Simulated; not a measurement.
A set of related cells and their band gap.

Cell A: MgO (rock salt, Fm-3m), 2 atoms in the cell, k-point mesh 14×14×14 on the run's own vectors.
```
CELL_PARAMETERS angstrom
      0.00000     2.12720     2.12720
      2.12720     0.00000     2.12720
      2.12720     2.12720     0.00000
ATOMIC_POSITIONS crystal
  Mg 0.00000 0.00000 0.00000
  O  0.50000 0.50000 0.50000
```

Cell B: BaO (rock salt, Fm-3m), 2 atoms in the cell, k-point mesh 10×10×10 on the run's own vectors.
```cif
data_BaO
_chemical_formula_sum 'Ba1 O1'
_space_group_name_H-M_alt 'P 1'
_space_group_IT_number 1
_cell_length_a 3.94072
_cell_length_b 3.94072
_cell_length_c 3.94072
_cell_angle_alpha 60.000
_cell_angle_beta 60.000
_cell_angle_gamma 60.000
loop_
_space_group_symop_operation_xyz
  'x, y, z'
loop_
_atom_site_label
_atom_site_type_symbol
_atom_site_fract_x
_atom_site_fract_y
_atom_site_fract_z
_atom_site_occupancy
Ba1 Ba 0.00000 0.00000 0.00000 1
O1 O 0.50000 0.50000 0.50000 1
```

All numbers come from an electronic-structure code, plane waves with PAW, its PAW set soft_1, cutoff 420 eV, 500 eV for r2SCAN. The structures are at rest with PBE; other levels are single points on them. HSE06 runs on coarser k-point meshes, which give the PBE gaps of the finer ones within 0.03 eV. Neutral cells; Fermi-Dirac smearing of at most 0.05 eV in the solids, energies taken to zero width. The lattices are those relaxed with PBE, so at other levels the solids can be strained, which adds to the spread. Spin-orbit coupling is left out. A dispersion term ran beside these levels; it doesn't touch the electrons. Gaps are highest filled to lowest empty Kohn-Sham level on the run's k-point mesh, states of defects and surfaces included; edges off the mesh make the true gap smaller, and under 0.08 eV counts as none; a gap is called direct where the least direct separation is within 0.02 eV of it.

Problem. What does HSE06 give for the band gap of each cell (eV)?

Solution. 
| system | HSE06 |
|---|---|
| A | 6.17 |
| B | 3.37 |

With HSE06 the value of A exceeds that of B by 2.8 eV.

Problem. Does the picture change with the functional?

Solution. 
```tsv
cell	PBE	r2SCAN
A	4.46 (direct)	5.35 (direct)
B	2.10 (direct)	2.43 (direct)
```

With PBE the value of A exceeds that of B by 2.36 eV. With r2SCAN the value of A exceeds that of B by 2.92 eV.
